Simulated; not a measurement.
MgS, response to strain

The reference is MgS in the rock salt structure (space group Fm-3m, No. 225).

```
MgS
1.0
    0.00000     2.61484     2.61484
    2.61484     0.00000     2.61484
    2.61484     2.61484     0.00000
Mg S
1 1
Direct
  0.00000   0.00000   0.00000
  0.50000   0.50000   0.50000
```

Cartesian axes are those of the cell as printed.

Strains are applied to the cell and any free atomic positions relax; under biaxial strain the out-of-plane vector relaxes too.

The values are results of PBE (PAW; 420 eV plane waves; without spin-orbit coupling), not measurements.

```csv
"biaxial strain, plane normal [001], relaxed out of plane (%)",out-of-plane strain (%)
0,0.00
0.5,-0.29
1,-0.59
1.5,?
2,-1.15
2.5,-1.42
3,-1.69
```

Task: Fit ε⊥ = −νε + γε² (strains in %) to the rows shown and predict the withheld row.

Result: Least squares on the printed values gives ν = 0.60 (the biaxial Poisson response) and γ = 0.011 (largest residual 0.01 %); this predicts -0.87 %, and the run gives -0.87 %, in agreement.

Whether these cells are dynamically stable was not tested.
